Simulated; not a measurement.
Response to strain in Pd

Consider Pd in the fcc (Cu type) structure (space group Fm-3m, No. 225; relaxed with 0.1 eV smearing).

```
Pd
1.0
    0.00000     1.97275     1.97275
    1.97275     0.00000     1.97275
    1.97275     1.97275     0.00000
Pd
1
Direct
  0.00000   0.00000   0.00000
```

Cartesian axes are those of the cell as printed.

Strains are applied to the cell and any free atomic positions relax; under biaxial strain the out-of-plane vector relaxes too.

Level of theory: PBE (plane waves to 420 eV, PAW, scalar-relativistic without spin-orbit coupling).

Notes on the quantities. in-plane stress: mean in-plane stress (compression positive).

```csv
variant,ratio −ε⊥/ε∥,shortest interatomic distance,in-plane stress
base,–,2.790 Å,–
"biaxial strain −3.00 %, plane normal [001], relaxed out of plane",1.46,2.706 Å,+5.3 GPa
"biaxial strain −2.50 %, plane normal [001], relaxed out of plane",1.46,2.720 Å,+4.2 GPa
"biaxial strain −2.00 %, plane normal [001], relaxed out of plane",1.46,2.734 Å,+3.2 GPa
"biaxial strain −1.50 %, plane normal [001], relaxed out of plane",1.46,2.748 Å,+2.3 GPa
"biaxial strain −0.50 %, plane normal [001], relaxed out of plane",–,…,…
"biaxial strain +0.50 %, plane normal [001], relaxed out of plane",–,2.787 Å,-0.6 GPa
"biaxial strain +1.00 %, plane normal [001], relaxed out of plane",1.48,2.783 Å,-1.2 GPa
"biaxial strain +1.50 %, plane normal [001], relaxed out of plane",1.48,2.780 Å,-1.7 GPa
"biaxial strain +3.00 %, plane normal [001], relaxed out of plane",1.50,2.771 Å,-2.9 GPa
```

**Question.** What belongs in the blanks?

**Answer.** 
- biaxial strain −0.50 %, plane normal [001], relaxed out of plane, shortest interatomic distance: 2.776 Å
- biaxial strain −0.50 %, plane normal [001], relaxed out of plane, in-plane stress: +0.7 GPa

Stability against distortions was not tested. All final runs are without spin polarisation.

The program is a quantum-chemistry and plane-wave code.
